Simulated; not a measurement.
```yaml
crystal:
  lattice:
    - [4.36862, 0.00000, 0.00000]
    - [-2.18431, 3.78333, 0.00000]
    - [0.00000, 0.00000, 32.22473]
  atoms:
    - { symbol: In, position: [0.00000, 0.00000, 0.00008] }
    - { symbol: As, position: [0.00000, 0.00000, 0.08345] }
    - { symbol: In, position: [0.66667, 0.33333, 0.11119] }
    - { symbol: As, position: [0.66667, 0.33333, 0.19425] }
    - { symbol: In, position: [0.33333, 0.66667, 0.22216] }
    - { symbol: As, position: [0.33333, 0.66667, 0.30553] }
    - { symbol: In, position: [0.66667, 0.33333, 0.33342] }
    - { symbol: As, position: [0.66667, 0.33333, 0.41679] }
    - { symbol: In, position: [0.33333, 0.66667, 0.44452] }
    - { symbol: As, position: [0.33333, 0.66667, 0.52758] }
    - { symbol: In, position: [0.00000, 0.00000, 0.55549] }
    - { symbol: As, position: [0.00000, 0.00000, 0.63886] }
    - { symbol: In, position: [0.33333, 0.66667, 0.66675] }
    - { symbol: As, position: [0.33333, 0.66667, 0.75012] }
    - { symbol: In, position: [0.00000, 0.00000, 0.77786] }
    - { symbol: As, position: [0.00000, 0.00000, 0.86092] }
    - { symbol: In, position: [0.66667, 0.33333, 0.88883] }
    - { symbol: As, position: [0.66667, 0.33333, 0.97220] }
```

All values below come from PBE (plane waves to 420 eV, PAW). Spin–orbit coupling is left out; PBE gaps are too small against experiment. Its k-point mesh 12×12×2, Fermi–Dirac width 0.01 eV.

Question: Which polytype is this, and how does it compare with the cubic form?

Answer: InAs 9R (hch), stacking ACBCBABAC, hexagonality 67 %, space group R3m (a stacking that need not occur in nature); +5.8 meV/atom against 3C, layer spacing over a = 0.8196 (ideal 0.8165), PBE gap 0.00 eV.
